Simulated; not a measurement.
Start of a relaxation of Bi2(Te,Se)3 alloy cell Bi8Se3Te9 (tetradymite start):

```xyz
20
Lattice="8.7350 0.0000 0.0000 -4.3675 7.5647 0.0000 0.0000 -2.5216 10.0583" Properties=species:S:1:pos:R:3 pbc="T T T"
Bi     0.0000     2.5216     2.0117
Bi    -2.1837     6.3039     2.0117
Bi     4.3675     2.5216     2.0117
Bi     2.1838     6.3039     2.0117
Bi     0.0000     2.5216     8.0467
Bi     2.1838    -1.2608     8.0467
Bi     4.3675     2.5216     8.0467
Bi     6.5512    -1.2608     8.0467
Te     4.3675     5.0431    10.0583
Te     6.5512     3.7824     0.0000
Te     4.3675     0.0000     0.0000
Te     2.1837     3.7824     0.0000
Te     0.0000     0.0000     6.3669
Te    -2.1837     3.7824     6.3669
Se     4.3675     0.0000     6.3669
Te     2.1838     3.7824     6.3669
Se     0.0000     5.0431     3.6914
Te     2.1837     1.2608     3.6914
Te     4.3675     5.0431     3.6914
Se     6.5513     1.2608     3.6914
```

Calculation: PBE+D3(BJ) (plane waves to 420 eV, PAW). Scalar-relativistic, without spin–orbit coupling. Its k-point mesh 3×3×3, Fermi–Dirac width 0.01 eV.

Held fixed: nothing of the cell; free forces relaxed under 0.03 eV/Å.

Task: What does it relax into, and how much energy is released?

Result: The energy falls by 0.448 eV, and the end has space group P1.

```xyz
20
Lattice="8.6434 0.0041 -0.0123 -4.3181 7.4852 0.0143 -0.0154 -2.4849 10.0210" Properties=species:S:1:pos:R:3 pbc="T T T"
Bi    -0.0250     2.5082     2.1036
Bi    -2.1206     6.2192     2.0628
Bi     4.3682     2.4684     2.0612
Bi     2.1222     6.2657     2.0639
Bi    -0.0080     2.5017     8.0143
Bi     2.1721    -1.2136     7.9403
Bi     4.3087     2.4740     7.9554
Bi     6.4241    -1.2062     7.9762
Te     4.3138     5.0109    10.0254
Te     6.4849     3.7467     0.0089
Te     4.3051     0.0106    -0.0074
Te     2.1708     3.7312     0.0700
Te    -0.0470     0.0318     6.2313
Te    -2.1449     3.7338     6.2299
Se     4.3104     0.0181     6.4325
Te     2.1208     3.7704     6.2399
Se     0.0034     5.0034     3.5959
Te     2.1946     1.2252     3.8134
Te     4.3219     4.9976     3.7856
Se     6.4819     1.2365     3.5930
```
